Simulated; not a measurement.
The reference is PbS in the rock salt structure (space group Fm-3m, No. 225; a = 5.903 Å). Axes: x, y, z lie along the cube axes.

It is then changed as follows: compressive biaxial strain of 0.66 % in the plane normal to [001], as in epitaxy on a mismatched substrate; the out-of-plane cell vector and the atoms relax.

Levels (PAW, earlier PAW set): PBEsol (420 eV, without spin-orbit coupling); r2SCAN (500 eV, without spin-orbit coupling).

The geometry is relaxed with PBEsol.

| Item | Result |
|---|---|
| PBEsol electron mass | 0.058 mₑ along k, 0.15 mₑ across (at N) |
| PBEsol lowest conduction level above the VBM at special points | N 0.15 eV; P 2.04 eV; G 2.09 eV; R 2.09 eV |
| PBEsol pressure | 0.74 GPa |

With r2SCAN at the same geometry, the electron mass goes from 0.058 mₑ along k, 0.15 mₑ across (at N) to 0.14 mₑ along k, 0.17 mₑ across (at N); the lowest conduction level above the VBM at special points goes from N 0.15 eV; P 2.04 eV; G 2.09 eV; R 2.09 eV to N 0.51 eV; P 2.37 eV; G 2.42 eV; R 2.42 eV; the pressure grows by 2.37 GPa, from 0.74 GPa to 3.11 GPa.

Single points use the geometry relaxed with PBEsol. Their cutoffs differ, which shifts pressures a little. With Pb present, leaving out spin-orbit coupling can change the band edges. The levels and masses belong to the bands next to the band gap. Effective masses come from finite differences of ±0.01 Å⁻¹. Along k means along the line from Γ to the band edge. Stability against distortions was not tested. k-point labels follow each cell's own Brillouin zone, here that of the body-centred tetragonal strained cell; G is a point on the zone boundary, not Γ.
